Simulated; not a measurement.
**CaS: response to strain**

Start from CaS in the rock salt structure (space group Fm-3m, No. 225).

```
CELL_PARAMETERS angstrom
      0.00000     2.85601     2.85601
      2.85601     0.00000     2.85601
      2.85601     2.85601     0.00000
ATOMIC_POSITIONS crystal
  Ca 0.00000 0.00000 0.00000
  S  0.50000 0.50000 0.50000
```

Cartesian axes are those of the cell as printed.

Strains are applied to the cell and any free atomic positions relax.

Level of theory: PBE (plane waves to 420 eV, PAW, scalar-relativistic without spin-orbit coupling).

Candidates:
(a) uniaxial strain ε_zz = +1.50 %
(b) uniaxial strain ε_zz = −2.00 %
(c) uniaxial strain ε_zz = −2.50 %
(d) uniaxial strain ε_zz = +1.00 %
(e) uniaxial strain ε_zz = +3.00 %

Notes on the quantities. energy relative to the base: free energy F.

Question: Order them by energy relative to the base, highest first.

Answer: (e) uniaxial strain ε_zz = +3.00 % (+7.1 meV/atom), (c) uniaxial strain ε_zz = −2.50 % (+6.2 meV/atom), (b) uniaxial strain ε_zz = −2.00 % (+3.9 meV/atom), (a) uniaxial strain ε_zz = +1.50 % (+1.9 meV/atom), (d) uniaxial strain ε_zz = +1.00 % (+0.9 meV/atom)

Whether these cells are dynamically stable was not tested.

The program is an electronic-structure code.
